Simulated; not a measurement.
Model: Si(100) 2x1 dimer surface, one row of 4 dimers, 5 layers, bottom layer H-capped and fixed, every top atom capped by H; cell 7.7 x 15.3 Å; two neighbouring H replaced by OH; about 5 Å thick over the host's atoms, 24 atoms held; the lower dihydride is canted and the layers over it are shifted sideways by a few tenths of an Å, alike in all states. Computed with PBE-D3(BJ) (plane waves to 420 eV, PAW). Sampling: 2x1x1 k points. The slab states were run without spin polarisation. A thicker slab, a larger cell or a denser mesh can move such energies by a tenth of an eV or more. Each barrier is the saddle point's height over the relaxed start (climbing-image NEB, finished by a saddle search where needed); no vibrational corrections are included. The program's default check of the saddle order raised no doubt, which doesn't prove first order. The ends were relaxed from one prepared geometry each.

The reaction: the surface fragment of TMG exchanges a second ligand with a neighbouring O-H group, starting from the surface left by an earlier step (TMG exchanges a ligand with a surface O-H group and alkane forms), after CH4 has left.

Start:

| atom | x (Å) | y (Å) | z (Å) |
|---|---|---|---|
| Si(32) | 1.679 | 8.304 | 7.605 |
| O(62) | -2.845 | 8.202 | 9.167 |
| O(64) | 0.872 | 8.254 | 9.130 |
| H(65) | 1.187 | 7.518 | 9.684 |
| Ga(a0) | -1.328 | 8.543 | 10.207 |
| C(a5) | -1.026 | 10.461 | 10.416 |
| H(a6) | -1.870 | 10.922 | 10.944 |
| H(a7) | -0.100 | 10.654 | 10.971 |
| H(a8) | -0.946 | 10.931 | 9.429 |
| C(a9) | -0.952 | 6.904 | 11.222 |
| H(a10) | -0.037 | 6.981 | 11.823 |
| H(a11) | -1.790 | 6.697 | 11.902 |
| H(a12) | -0.867 | 6.052 | 10.534 |

End:

```csv
atom,x (Å),y (Å),z (Å)
Si(32),1.589,8.320,7.693
O(62),-2.568,8.331,9.068
O(64),0.658,8.331,9.069
H(65),-0.046,6.363,10.676
Ga(a0),-0.957,8.808,9.763
C(a5),-0.949,9.858,11.401
H(a6),-1.901,9.737,11.927
H(a7),-0.114,9.542,12.036
H(a8),-0.814,10.915,11.137
C(a9),-0.913,5.871,11.136
H(a10),-0.642,5.536,12.143
H(a11),-1.772,6.552,11.203
H(a12),-1.199,5.014,10.517
```

Q: Give the geometry at the top of the path.

A: 
```csv
atom,x (Å),y (Å),z (Å)
Si(32),1.61,8.31,7.66
O(62),-2.73,8.30,9.14
O(64),0.68,8.30,9.07
H(65),0.24,7.39,9.79
Ga(a0),-1.14,8.66,9.96
C(a5),-0.99,10.26,11.05
H(a6),-1.92,10.42,11.62
H(a7),-0.15,10.18,11.74
H(a8),-0.83,11.12,10.39
C(a9),-0.57,6.68,10.69
H(a10),0.18,6.53,11.48
H(a11),-1.55,6.74,11.20
H(a12),-0.65,5.78,10.06
```
It lies 0.99 eV over the start.

Here TMG is trimethylgallium.
